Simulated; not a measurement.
**TaCl5 on beta-cristobalite SiO2(111) with single silanols**

Model: beta-cristobalite SiO2(111) with single silanols, 2x2 cell, lowest Si atoms H-capped and held; cell 10.3 x 10.3 Å at 60°; in-plane lattice constant set by hand; about 7 Å thick over the host's atoms, 24 atoms held. Calculation: PBE-D3(BJ) (plane waves to 420 eV, PAW). k mesh 1 x 1 x 1. The slab states were run without spin polarisation. No spin-orbit coupling. No Hubbard U. A thicker slab, a larger cell or a denser mesh can move such energies by a tenth of an eV or more. Electronic energies at 0 K: ends relaxed, saddle points by climbing-image NEB or a search from the band's top, no zero-point energy. A partial Hessian shows a single imaginary mode at each top, within the atoms moved. The ends were relaxed from one prepared geometry each.

1. TaCl5 exchanges a ligand with a surface O-H group and HCl forms: the path holds the step and a further gradual relaxation: its top lies 0.61 eV over the relaxed start, the energy is near -0.01 eV before the rise and +0.25 eV after the fall, and the fully relaxed end lies at +0.03 eV (the top comes from a saddle search, the energies along the path from an unfinished band). The reagent first adsorbs with -1.03 eV. Moving HCl into the gas changes the energy by +0.37 eV.
2. The surface fragment of TaCl5 exchanges a second ligand with a neighbouring O-H group, starting from the surface left by an earlier step (TaCl5 exchanges a ligand with a surface O-H group and HCl forms), after HCl has left: the top lies 1.50 eV over the relaxed start, and the fully relaxed end lies at +1.32 eV (the top comes from a saddle search).

Negative energies mean that energy is released. Adsorption energies are against the free molecule and the surface state that the step starts from.

Here TaCl5 is the monomer. The cristobalite slab is an idealised model of a hydroxylated silica surface, not a relaxed bulk phase.
